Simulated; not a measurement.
Mg2Si: pressure series

Base system: Mg$_{2}$Si (space group Fm-3m, No. 225; a = 6.340 Å).

Cell and atoms are relaxed at each pressure.

Calculations: r2SCAN, no SOC, earlier PAW set.

Candidates:
(a) pressure −1 GPa
(b) pressure 4.5 GPa
(c) pressure 2.1 GPa

Before the change:

```
Property   Result
--------  -------
Band gap  0.45 eV
```

**Question.** Order them by band gap, lowest first.

**Answer.** (b) pressure 4.5 GPa (0.37 eV), (c) pressure 2.1 GPa (0.41 eV), (a) pressure −1 GPa (0.47 eV)

Load acts through the strain it causes; cell and atoms are relaxed under it. No phonon test of stability was made.
